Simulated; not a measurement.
SiF4 (I-43m, No. 217, 5 atoms in the cell) was calculated with BLYP (plane waves, PAW).

Settings: plane-wave cutoff 520 eV, 10×10×10 k mesh, Fermi–Dirac smearing 0.01 eV, scalar-relativistic PAW data made under PBE.

Properties against volume:

| V (Å³/atom) | P (GPa) | direct gap at Γ (eV) | smallest gap on the k mesh (eV) |
|---|---|---|---|
| 26.843 | 0.01 | 8.101 | 7.996 |
| 27.403 | 0.00 | 8.108 | 8.011 |
| 27.962 | 0.00 | 8.116 | 8.025 |
| 28.521 | 0.01 | 8.125 | 8.041 |
| 29.080 | -0.01 | 8.132 | 8.054 |

The fundamental gap (8.03 eV at the equilibrium volume, with added k points) lies elsewhere than Γ–Γ.

Note: the relaxation could not lower the start's symmetry, so the cell can be a saddle point above a distorted one.

The program is a code for electronic structure.
